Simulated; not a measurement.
```
CELL_PARAMETERS angstrom
      4.57701     0.00000     0.00000
     -2.28851     3.96381     0.00000
      0.00000     0.00000     7.45512
ATOMIC_POSITIONS crystal
  Mg 0.66667 0.33333 0.00070
  Mg 0.33333 0.66667 0.50070
  Te 0.66667 0.33333 0.62450
  Te 0.33333 0.66667 0.12450
```

Relaxed-ion tensors in this frame from DFT at the r2SCAN level. Proper piezoelectric stress tensor e (C/m²):

```
 0.00   0.00   0.00   0.00   0.09   0.00
 0.00   0.00   0.00   0.09   0.00   0.00
 0.11   0.11  -0.23   0.00   0.00   0.00
```

Stiffness C (GPa):

```
56.4  30.5  25.2   0.0   0.0   0.0
30.5  56.4  25.2   0.0   0.0   0.0
25.2  25.2  61.9   0.0   0.0   0.0
 0.0   0.0   0.0  11.5   0.0   0.0
 0.0   0.0   0.0   0.0  11.5   0.0
 0.0   0.0   0.0   0.0   0.0  13.0
```

The cell was generated from a structure type, relaxed within its symmetry, and need not be the phase found at ambient conditions. Spin-orbit coupling is not included.

Obtain the piezoelectric strain tensor d.

d = e S with S = C⁻¹, in pC/N:

```
 0.0   0.0   0.0   0.0   7.8   0.0
 0.0   0.0   0.0   7.8   0.0   0.0
 3.1   3.1  -6.2   0.0   0.0   0.0
```
